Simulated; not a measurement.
## Response to strain in HgTe

The reference is HgTe in the zinc blende structure (space group F-43m, No. 216; a = 6.435 Å).

Strains are applied to the cell and any free atomic positions relax.

Method: LDA, spin-orbit coupling left out.

Candidates:
(a) isotropic strain +1.00 %
(b) isotropic strain +2.00 %
(c) isotropic strain +3.00 %

Notes on the quantities. energy relative to the base: free energy F.

Task: Order them by energy relative to the base, lowest first.

Result: (a) isotropic strain +1.00 % (+4.3 meV/atom), (b) isotropic strain +2.00 % (+16 meV/atom), (c) isotropic strain +3.00 % (+35 meV/atom)

The mesh was chosen for an insulator and is coarse for the gapless case. Stability against distortions was not tested. The final runs are not spin-polarised.
